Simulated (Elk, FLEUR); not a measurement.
A FLEUR input for a self-consistent single point of Na (P6_3/mmc, 4 atoms in the cell) (DFT, PBE, all-electron FLAPW (FLEUR), scalar-relativistic valence):

Input of the input generator:

```
Na
&input film=f /
8.7177033976 0.0000000134 0.0000000000
-4.3588517104 7.5497525982 0.0000000000
0.0000000000 0.0000000000 16.3652739037
1.0
1.0 1.0 1.0

4
11 0.6666666667 0.3333333333 0.7500000000
11 0.3333333333 0.6666666667 0.2500000000
11 0.0000000000 0.0000000000 -0.0000000000
11 0.0000000000 0.0000000000 0.5000000000

&comp jspins=1 /
&kpt div1=6 div2=6 div3=3 gamma=t /
&end /
```

```xml
<?xml version="1.0" encoding="UTF-8" standalone="no"?>
<fleurInput fleurInputVersion="0.39">
   <comment>
      Na                                                                                                  
   </comment>
   <calculationSetup>
      <cutoffs Kmax="3.8" Gmax="11.4" GmaxXC="11.4" numbands="0"/>
      <scfLoop itmax="100" minDistance="0.00001" maxIterBroyd="99" imix="Anderson" alpha="0.05" precondParam="0.0" spinf="2.0"/>
      <coreElectrons ctail="T" frcor="F" kcrel="0" coretail_lmax="0"/>
      <xcFunctional name="pbe" relativisticCorrections="F"/>
      <magnetism jspins="1"/>
      <soc l_soc="F" theta="0.0" phi="0.0" spav="F"/>
      <expertModes spex="0" secvar="F"/>
      <geometryOptimization l_f="T" forcealpha="1.0" forcemix="BFGS" epsdisp="0.00001" epsforce="0.00001"/>
      <ldaU l_linMix="F" mixParam="0.05" spinf="1.0"/>
   </calculationSetup>
   <cell>
      <bzIntegration valenceElectrons="36.0" mode="hist" fermiSmearingEnergy="0.00367493">
         <kPointListSelection listName="default-1"/>
         <!-- k-points included here -->
         <xi:include xmlns:xi="http://www.w3.org/2001/XInclude" href="kpts.xml"> </xi:include>
      </bzIntegration>
      <!-- symmetry operations included here -->
      <xi:include xmlns:xi="http://www.w3.org/2001/XInclude" href="sym.xml"> </xi:include>
      <bulkLattice scale="1.0">
         <bravaisMatrix>
            <row-1>    8.7177033975999993     0.0000000134000000     0.0000000000000000</row-1>
            <row-2>   -4.3588517103999997     7.5497525982000004     0.0000000000000000</row-2>
            <row-3>    0.0000000000000000     0.0000000000000000    16.3652739037000003</row-3>
         </bravaisMatrix>
      </bulkLattice>
   </cell>
   <atomSpecies>
      <species name="Sodium (Na)" element="Na" atomicNumber="11">
         <mtSphere radius="2.68" gridPoints="925" logIncrement="0.012"/>
         <atomicCutoffs lmax="10" lnonsphr="8"/>
         <electronConfig flipSpins="F">
            <coreConfig>(1s1/2)</coreConfig>
            <valenceConfig>(2s1/2) (2p1/2) (2p3/2) (3s1/2)</valenceConfig>
            <stateOccupation state="(3s1/2)" spinUp="0.5" spinDown="0.5"/>
         </electronConfig>
         <energyParameters s="3" p="3" d="3" f="4"/>
         <lo type="SCLO" l="0" n="2" eDeriv="0"/>
         <lo type="SCLO" l="1" n="2" eDeriv="0"/>
      </species>
   </atomSpecies>
   <atomGroups>
      <atomGroup species="Sodium (Na)">
         <relPos label="                   1">-1.000/3.000 1.000/3.000 -1.000/4.000</relPos>
         <relPos label="                   2">1.000/3.000 -1.000/3.000 1.000/4.000</relPos>
         <force calculate="T" relaxXYZ="TTT"/>
      </atomGroup>
      <atomGroup species="Sodium (Na)">
         <relPos label="                   3">.0000000000 .0000000000 .0000000000</relPos>
         <relPos label="                   4">.0000000000 .0000000000 1.000/2.000</relPos>
         <force calculate="T" relaxXYZ="TTT"/>
      </atomGroup>
   </atomGroups>
   <output dos="F" band="F" slice="F">
      <checks vchk="F" cdinf="F"/>
      <bandDOS minEnergy="-.5*Htr" maxEnergy="0.5*Htr" sigma="0.015" storeEVData="T"/>
      <vacuumDOS vacdos="F" integ="F" star="F" nstars="0" locx1="0.0" locy1="0.0" locx2="0.0" locy2="0.0" nstm="0" tworkf="0.0"/>
      <unfoldingBand unfoldBand="F" supercellX="1" supercellY="1" supercellZ="1"/>
      <plotting iplot="0" polar="F">
         <plot TwoD="T" vec1="  1.0  0.0  0.0" vec2="  0.0  1.0  0.0" vec3="  0.0  0.0  1.0" zero="  0.0  0.0  0.0" file="plot"/>
      </plotting>
      <chargeDensitySlicing numkpt="0" minEigenval="0.0" maxEigenval="0.0" nnne="0" pallst="F"/>
      <specialOutput eonly="F"/>
      <magneticCircularDichroism mcd="F" energyLo="-10.0" energyUp="0.0"/>
   </output>
  <!-- We include the file relax.xml here to enable relaxations (see documentation) -->
  <xi:include xmlns:xi="http://www.w3.org/2001/XInclude" href="relax.xml"> <xi:fallback/> </xi:include>
</fleurInput>
```

Task: Translate this input to Elk.

Result: This is the input that was run; spellings and numerical settings could be chosen otherwise.

```
tasks
  0

xctype
  20

swidth
  0.00367493

maxscl
  100

avec
    8.7177033976    0.0000000134    0.0000000000
   -4.3588517104    7.5497525982    0.0000000000
    0.0000000000    0.0000000000   16.3652739037

atoms
  1
  'Na.in'
  4
  0.6666666667  0.3333333333  0.7500000000    0.0 0.0 0.0
  0.3333333333  0.6666666667  0.2500000000    0.0 0.0 0.0
  0.0000000000  0.0000000000  0.0000000000    0.0 0.0 0.0
  0.0000000000  0.0000000000  0.5000000000    0.0 0.0 0.0

ngridk
  6 6 3
```

Basis settings and potentials, where a program has them, do not carry over. This input uses DFT, PBE, all-electron FP-LAPW, Elk's shipped species files, default APW+lo basis.

The starting cell comes from a database of computed structures (which also holds hypothetical and non-ambient phases and stackings), without a prior relaxation at this level.
